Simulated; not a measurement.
**Cohesive energy of Yb (Im-3m, No. 229, 1 atoms in the cell; start mp-71; another form than the element's usual one) at several levels of theory**

No measured value is used here.

| level (code) | value (eV/atom) | cell (Å³/atom) |
|---|---|---|
| LDA | 2.25 | 29.18 |
| PBEsol | 2.06 | 31.71 |
| r²SCAN | 2.05 | 33.72 |

The free atom is in its closed-shell ground state (4f¹⁴6s², no moment); at levels without +SOC its spin–orbit coupling is left out.  Density-functional levels without +SOC have no spin–orbit coupling, which shifts binding energies of heavy elements. LDA, PBEsol, r²SCAN: the run has no spin polarisation, so it can have missed a magnetic state. LDA, PBEsol, r²SCAN: the relaxation could not lower the start's symmetry, so the cell can be a saddle point above a distorted one. LDA, PBEsol, r²SCAN: the 4f shell is treated without U or exact exchange, so its levels and filling can be wrong. Each level is taken at its own relaxed cell. Cutoffs differ between the levels. The program's density-functional and Hartree–Fock values are scalar-relativistic unless marked +SOC, with PAW data made under PBE.

A start named mp-… is a Materials Project structure, which need not be a measured phase.

The program is a first-principles code.
